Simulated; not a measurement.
## TeO2 (Pbca, No. 61; start mp-2125; cell taken from a computed entry)

All values below come from PBEsol (PAW).

Run with plane-wave cutoff 500 eV, 8×8×4 k mesh (along the axes of the cell as run), gaussian smearing 0.02 eV, scalar-relativistic PAW data made under PBE.

Cell: relaxed at this level.

For TeO2 (Pbca, No. 61; start mp-2125; cell taken from a computed entry), the volume per atom comes out as 15.17 Å³/atom and the band gap is 2.07 eV (on the SCF k mesh).

Note: the relaxation could not lower the start's symmetry, so the cell can be a saddle point above a distorted one.

Spin–orbit coupling is not included.

Static lattice: no zero-point or thermal effects.

A start named mp-… is a Materials Project structure, which need not be a measured phase.
